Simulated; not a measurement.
Here is the system:

End structure of a constructed model of the (111) surface of fcc Cu, a pseudomorphic layer of V in the other hollow (bottom of the slab: a bare face, its two planes held):

```xyz
7
Lattice="2.5668 0.0000 0.0000 -1.2834 2.2229 0.0000 0.0000 0.0000 29.5000" Properties=species:S:1:pos:R:3 pbc="T T T"
Cu     0.0000     1.4819     8.2236
Cu     1.2834     0.7410    10.3194
Cu     0.0000     0.0000    12.4097
Cu     0.0000     1.4819    14.5075
Cu     1.2834     0.7410    16.6069
Cu     0.0000     0.0000    18.7276
V      1.2834     0.7410    20.9386
```

Slab: 7 atoms, 13.1 Å thick at the start with caps and adatoms (thin: gaps and levels are the slab's own); k 17x17x1, smearing 0.1 eV, dipole-corrected; 2 atoms held, the rest relaxed; held to the start's symmetry, so lower structures may exist; spin-polarised, no spin-orbit, no U. The starting moment vanished. In PBE it is, or lies within 0.01 eV a 1x1 cell of, the lowest of the 2 structures of its composition computed so far; subsurface sites and larger cells were not tried.

### Question
Give the work function of the top face at the level PBE run with an electronic-structure code.

### Answer
5.38 eV
